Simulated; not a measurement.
Starting structure for the (10-11) surface of WC-type WN in its 1x1 cell (cut with top plane N, bottom plane W), outermost plane spacing 0.31 Å in the ideal cut.

```xyz
12
Lattice="2.8680 0.0000 0.0000 -1.4340 3.8203 0.0000 0.0000 0.0000 26.0000" Properties=species:S:1:pos:R:3 pbc="T T T"
W      0.0000     1.1027     8.1248
N      1.4340     2.7437     8.4393
W      0.0000     3.3082    10.0120
N      0.0000     1.1289    10.3265
W      1.4340     1.6933    11.8991
N      0.0000     3.3343    12.2137
W      0.0000     0.0784    13.7863
N      1.4340     1.7194    14.1009
W      0.0000     2.2839    15.6735
N      0.0000     0.1046    15.9880
W      1.4340     0.6690    17.5607
N      0.0000     2.3100    17.8752
```

Method: PBE (plane waves to 420 eV, PAW).

Set-up: 12 atoms, N6W6, 9.8 Å thick at the start (thin: gaps and levels are the slab's own); mesh 14x10x1; 0.1 eV smearing; dipole correction on; all atoms relaxed; held to the part of the start's symmetry that mesh and held atoms allow; no spin, no spin-orbit, no U.

Q: Which atoms move most when this structure relaxes, how far, and what energy is gained?

A: the energy falls by 0.43 eV. Moves over a fifth of the largest (Å, atoms counted from 1):

```csv
atom,Δx,Δy,Δz
N12,0.00,-0.14,-0.12
W1,0.00,0.08,0.15
N2,0.00,0.13,-0.03
W11,0.00,-0.02,-0.07
W9,0.00,-0.05,0.02
N10,0.00,-0.06,-0.01
W3,0.00,0.04,-0.01
N4,0.00,0.02,0.04
```

Path of the relaxation:

| step | E − E_final (eV) | largest force component (eV/Å) |
|---|---|---|
| 1 | 0.428 | 1.943 |
| 2 | 0.072 | 0.734 |
| 3 | 0.005 | 0.203 |
| 4 | 0.002 | 0.135 |
| 5 | 0.000 | 0.047 |
| 6 | 0.000 | 0.005 |
